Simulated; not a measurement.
CH4 on the 1x1 (110) surface of rutile SnO2 (cut with top plane O), one in a 2x1 cell, energies for each (44.2 Å²). Energies are against CH4(g), without zero-point or thermal terms; each row is named by its start.

Host crystal: rutile SnO2, with a band gap (PBE, scalar-relativistic without spin-orbit coupling).

Method: PBE with D3(BJ) dispersion (plane waves to 420 eV, PAW).

Set-up: 53 atoms, 13.1 Å thick at the start under the adsorbate; mesh 3x3x1; 0.01 eV smearing; dipole correction on; 22 atoms held, the rest relaxed; each run with such symmetry as its start has; no spin, no spin-orbit, no U.

A negative adsorption energy means that the adsorbate is more stable on the surface than in its reference. Starts that drift may end in the same place. Heights count from the host atoms within 0.3 Å of the top one.

```
starting site           E_ads (eV)  height (Å)  nearest host atom (Å)                     bonded to  change of the vacuum step (eV)  lateral drift (Å)
----------------------  ----------  ----------  ---------------------  ----------------------------  ------------------------------  -----------------
top O                        -0.11        3.02                 O 3.35  none within bonding distance                            0.09                1.4
over Sn at depth 1.2 Å       -0.11        3.07                 O 3.42  none within bonding distance                            0.10                0.1
over O at depth 1.3 Å        -0.33  (withheld)                Sn 3.10  none within bonding distance                           -0.64                2.0
```

### Question
Fill in the missing entries.

### Answer

- over O at depth 1.3 Å, height (Å): 1.55
